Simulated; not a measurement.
What Cs → H does to CsGeI3

The parent structure is CsGeI3 (space group R3m, No. 160; a = 8.4460 Å, c = 10.8472 Å (hexagonal axes)).

The change: H takes the place of Cs on all its sites, then cell and atoms are relaxed.

All numbers come from r2SCAN, PAW, 500 eV (no SOC), earlier PAW set. Γ-centred 6×6×6 mesh, Fermi–Dirac width 0.05 eV.

```yaml
volume_per_atom: 43.56 Å³ (base 44.67 Å³)
density: 3.46 g/cm³ (base 4.36 g/cm³)
c/a ratio: 1.579 (base 1.284)
space_group: R3m (No. 160) (base R3m (No. 160))
band_gap: 1.07 eV (base 1.16 eV)
gap_character: indirect, H₂ → Γ (base direct at T)
width_of_the_top_valence_band: 0.71 eV (base 1.66 eV)
```

Final structure:

```xyz
5
Lattice="3.9090 2.2568 4.1152 -3.9090 2.2568 4.1152 0.0000 -4.5137 4.1152" Properties=species:S:1:pos:R:3 pbc="T T T"
H      0.0000     0.0000     8.3107
Ge     0.0000     0.0000     5.2554
I     -1.8752     1.0826     7.9222
I      1.8752     1.0826     7.9222
I      0.0000    -2.1653     7.9222
```

Cost of the whole job for the changed cell (relaxation, final SCF and bands): very roughly 9 core-minutes.

Spin-orbit coupling, missing from the scalar runs, can matter with I. GeHI3 started and stayed in R3m, which holds H on the threefold axis, 2.20 Å from each of three I; H was not tried off this axis, where it could bond to a single I. No phonon test of stability was made. As relaxed here, GeHI3 is a hypothetical phase, not in the database extracts checked. The base started in Cm and relaxed to R3m at this level. GeHI3 changed shape or symmetry markedly on relaxing and may have left the parent's structure type.
